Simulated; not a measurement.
Base system: Ce in the fcc (Cu type) structure (space group Fm-3m, No. 225; a = 4.751 Å; relaxed with 0.1 eV smearing). Axes: x, y, z lie along the cube axes.

Method: PBE, without spin-orbit coupling, earlier PAW set.

One thing is altered: tensor shear ε_yz = +3.89 % (engineering shear γ = 0.0778), atoms relaxed at fixed cell.

Problem. What happens to the energy relative to the base?

Solution. The energy grows by 24 meV/atom.

Problem. Estimate the effect on the stress.

Solution. The stress (xx, yy, zz, yz, xz, xy; compression positive) comes out as (0.1, 0.4, 0.4, -3.7, 0.0, 0.0) GPa.

Open 4f shells without U are poorly described, and the f state was not checked. The cells carry an imposed strain or load. No phonon test of stability was made. Seeded moments were not kept for the base. The final runs are not spin-polarised.
